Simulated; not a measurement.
Worked calculations on one periodic cell of amorphous Al₄₅O₇₂H₉: Al45O72H9, 126 atoms, volume 1292.9 Å³, made by a melt-quench on the CHGNet potential and relaxed with DFT. O atoms were pushed apart under 1.9 Å during the dynamics, to hinder bonds among them. It is a model cell: composition and starting density were chosen by hand, and all elements were melted together. Cycles of charging were run to anneal it. Method: PBE, scalar-relativistic without spin-orbit coupling (plane waves to 420 eV, PAW). Sampling: a 2×2×2 Γ-centred mesh; Fermi-Dirac width 0.02 eV; no spin polarisation. Its volume was relaxed, its shape was held as a cube, and it stands at a mean pressure of 0.0 GPa with stress components up to 1.7 GPa; the relaxation ran on the zone centre alone. Its density went from a set 3.16 to 3.05 g/cm³. The cell is small and was quenched far faster than a real film, so it is one sample of the glass.

### Question
Count formal charges (Al +3, O -2, H +1). What does the count lead one to expect at the Fermi level, and what does the calculation give?

### Answer
45 × (+3) + 72 × (-2) + 9 × (+1) = 0. The charges balance, so the anion-derived valence states can be full and a gap can open. On this mesh the highest filled and lowest empty level lie 3.31 eV apart; localised defect or tail levels set that (at the zone centre the more localised edge state sits most on one O atom with neighbours Al 1.71 Å, Al 1.77 Å), and the nearest spread-out levels lie 4.1 eV apart.

Four energies for an added electron at PBE on the zone centre alone (charged cells in a uniform background, spin-polarised): neutral at the neutral geometry -65338.193 eV; charged at the neutral geometry -65329.532 eV; charged and relaxed -65329.553 eV; neutral at the charged geometry -65338.169 eV.

### Question
Find the two relaxation energies and their sum, the reorganisation energy.

### Answer
On charging: -65329.532 − (-65329.553) = 0.021 eV. On discharging: -65338.169 − (-65338.193) = 0.024 eV. The sum is 0.045 eV. The carrier's level spreads over 91 of the 126 atoms' worth, more than a fifth of the atoms or a third of the atoms of its main element (six at least), and the sum is small, so it counts as a band carrier, whose relaxation energy shrinks as the cell grows. PBE's self-interaction favours spread-out carriers, so a hybrid can localise more.
